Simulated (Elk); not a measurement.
Elk is run on GaCo (Pm-3m, 2 atoms in the cell), and the run fails. The aim is a self-consistent single point with DFT, LDA (PW92), all-electron FP-LAPW, Elk's shipped species files, APW+lo basis with extra local orbitals.

Input as run:

```
tasks
  0

xctype
  100 497 498

spinpol
  .true.

reducebf
  0.5

rgkmax
  7.5

gmaxvr
  14.0

nxlo
  2

lorbcnd
  .true.

rmtscf
  0.92

lmaxi
  2

nempty
  12

stype
  0

swidth
  0.00183747

scale
  5.441284962

avec
    1.0000000000    0.0000000000    0.0000000000
    0.0000000000    1.0000000000    0.0000000000
    0.0000000000    0.0000000000    1.0000000000

atoms
  2   : nspecies
  'Ga.in'   : spfname
  1   : natoms; atposl, bfcmt below
  0.5000000000  0.5000000000  0.5000000000    0.0 0.0 0.0
  'Co.in'   : spfname
  1   : natoms; atposl, bfcmt below
  0.0000000000  0.0000000000  0.0000000000    0.0 0.0 -3.0

ngridk
  9 9 9
```

The program printed (abridged):

```
│ Elk code version 10.2.4 started │

│ Current task : 0 │

Error(libxcifc):  libxc not or improperly installed
```

Problem. Read the log: what does the program object to, and what is the fix?

Solution. The fault is a functional that needs a library missing from this build. The line `100 497 498` asks for r²SCAN through Libxc, not for the LDA aimed at, and this build has no Libxc. To fix it, set the built-in LDA (PW92), `xctype` 3. A build with Libxc would accept the line, but run r²SCAN. The program stopped before any SCF iteration.

The sound input it was made from differs as follows (other fixes are possible):
```diff
-  100 497 498
+  3
```

With that input, the run converged in 31 iterations: total energy -90682.1186 eV; Fermi level (on the code's own zero) 9.41 eV; size of the cell's spin moment 0.00 μB (DFT, LDA (PW92), all-electron FP-LAPW, Elk's shipped species files, APW+lo basis with extra local orbitals).

On the sound input: the starting cell comes from a database of computed structures (which also holds hypothetical and non-ambient phases and stackings), without a prior relaxation at this level. Its lattice was rescaled by a random factor within 2.5 % of one. The starting moments vanished: the run ended non-magnetic, which need not be the lowest state. Values depend on the basis (sphere radii, cutoffs, local orbitals), which need not be converged.
